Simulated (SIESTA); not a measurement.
Band structure of a sheet of SnS2 (3 atoms in the cell).

```yaml
crystal:
  lattice:
    - [3.61142, 0.00000, 0.00000]
    - [-1.80571, 3.12758, 0.00000]
    - [0.00000, 0.00000, 16.93630]
  atoms:
    - { symbol: Sn, position: [0.00798, 0.01307, 0.50103] }
    - { symbol: S, position: [0.33630, 0.66484, 0.58658] }
    - { symbol: S, position: [0.65573, 0.32210, 0.41239] }
```

Method: GGA PBE, numerical atomic orbitals DZP, PseudoDojo PBE standard norm-conserving potentials (rewritten from UPF to PSML) in SIESTA 5.4.2.

Settings: XC.functional = GGA; XC.authors = PBE; potentials = PseudoDojo PBE standard; PAO.BasisSize = DZP; PAO.EnergyShift = 0.01 Ry; MeshCutoff = 350 Ry; kgrid.MonkhorstPack = 9 9 1; OccupationFunction = FD; ElectronicTemperature = 136 meV; MaxSCFIterations = 150; SCF.Mixer.Method = Pulay; SCF.Mixer.Weight = 0.1; SCF.Mixer.History = 8; SCF.DM.Tolerance = 1.0E-05.

The starting cell was generated: these elements placed on a structure prototype, without a prior relaxation; it need not be a known phase or ordering of this composition. Its atoms were displaced at random. Values carry the incompleteness of an atom-centred basis.

Question: Predict the gap along the standard path and the places of the band edges.

Answer: The gap along the path is 1.55 eV, from a point between Γ and M to M; the smallest direct gap on it is 1.89 eV.

Levels in eV from the top of the valence band on the path, bands 10 to 14:
| point | 10 | 11 | 12 | 13 | 14 |
|---|---|---|---|---|---|
| Γ | -0.64 | -0.55 | -0.18 | -0.05 | 2.72 |
| M | -2.41 | -2.30 | -0.63 | -0.34 | 1.55 |
| K | -3.78 | -3.45 | -0.82 | -0.77 | 2.71 |

Higher empty bands are left out: an atom-centred basis made for the valence describes them poorly.
